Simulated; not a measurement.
# Effect of Ba → Gd on BaTiO3

Base system: BaTiO3 (space group P4mm, No. 99; a = 3.973 Å, c = 4.112 Å).

The change: full substitution Ba → Gd; the structure is relaxed again.

Level of theory: DFT with r2SCAN, PAW potentials and a 500 eV plane-wave cutoff, without spin-orbit coupling, earlier PAW set. Settings: 12×12×12 k-points, 0.05 eV Fermi–Dirac smearing, for the changed cell.

The volume per atom drops by 1.06 Å³ to 11.92 Å³ and the density grows by 1.087 g/cm³, from 5.97 g/cm³ to 7.05 g/cm³. The lattice parameter a decreases by 0.076 Å (3.973 Å → 3.897 Å) and the c/a ratio drops by 0.028, from 1.035 to 1.007. The space group remains P4mm (No. 99) and the shortest interatomic distance increases by 0.109 Å (1.822 Å → 1.931 Å). The band gap becomes zero (base: 2.23 eV) and the magnetic state goes from not spin-polarised to ferrimagnetic, with a small Ti moment (−0.18 μB) opposite to that of Gd. The largest site moment goes from zero to 6.76 μB.

The magnetic state is the one reached from the starting moments; the real material's order can differ, and small cells can't hold many antiferromagnetic ones. The state of the 4f shell was not checked for lower solutions. Stability against distortions was not tested. As relaxed here, GdTiO3 is a hypothetical phase, not in the database extracts checked. No Hubbard U is applied, and correlation can decide whether such a compound is a metal. Spin-polarised in the final run: GdTiO3; the other runs are not.
